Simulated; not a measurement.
Consider TiO$_{2}$ in the rutile structure (space group P4_2/mnm, No. 136; a = 4.644 Å, c = 2.964 Å).

(Cell as relaxed with PBE.)

Levels (PAW, earlier PAW set): PBE (420 eV, no spin-orbit coupling); r2SCAN (500 eV, no SOC).

Each level relaxes its own structure.

```tsv
quantity	PBE	r2SCAN
volume per atom	10.65 Å³	(withheld)
lattice parameter a	4.644 Å	(withheld)
lattice parameter c	2.964 Å	(withheld)
band gap	1.86 eV	(withheld)
gap character	direct at Γ	(withheld)
electron mass (principal values)	0.58, 1.2, 1.2 mₑ	(withheld)
```

What does r2SCAN give?


- volume per atom, r2SCAN: 10.41 Å³
- lattice parameter a, r2SCAN: 4.597 Å
- lattice parameter c, r2SCAN: 2.954 Å
- band gap, r2SCAN: 2.22 eV
- gap character, r2SCAN: direct at Γ
- electron mass (principal values), r2SCAN: 0.58, 1.2, 1.2 mₑ

PBE's volume per atom lies 0.24 Å³ above r2SCAN's (2.3 %); PBE's lattice parameter a lies 0.0462 Å above r2SCAN's (1.0 %); PBE's lattice parameter c lies 0.0094 Å above r2SCAN's (0.3 %); PBE's band gap lies 0.36 eV below r2SCAN's; the two agree on the gap character and electron mass. Neither level is exact; r2SCAN is the comparison here, not a measurement.

Effective masses come from finite differences of ±0.01 Å⁻¹. Whether these cells are dynamically stable was not tested. The final runs are not spin-polarised.
